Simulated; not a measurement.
Si (diamond structure), Σ27 (115) [1-10] symmetric tilt. One Ge atom replaces one Si atom in a bicrystal of 88 atoms (one solute to 78 Å² of one boundary, a high coverage); atoms relaxed, cell held. Energies count from the site farthest from both boundaries, which lies only 5.5 Å away; negative means that the solute is drawn to the site. The cell is neutral, and spin is allowed where the electrons are odd. k-points: Γ-centred 1×6×1 mesh; occupations: Fermi-Dirac, 0.050 eV; spin polarisation not allowed. Scalar-relativistic, no spin-orbit coupling.

Sites tried, by distance from the nearest boundary plane (Å): 0.63, 0.63, 1.08, 2.08.

### Question
Does Ge segregate by PBE run with an electronic-structure code, and with what energy at each site?

### Answer
0.63 Å: 0.18 eV; 0.63 Å: 0.18 eV; 1.08 Å: -0.02 eV; 2.08 Å: 0.07 eV. No site tried binds it by more than 0.05 eV.
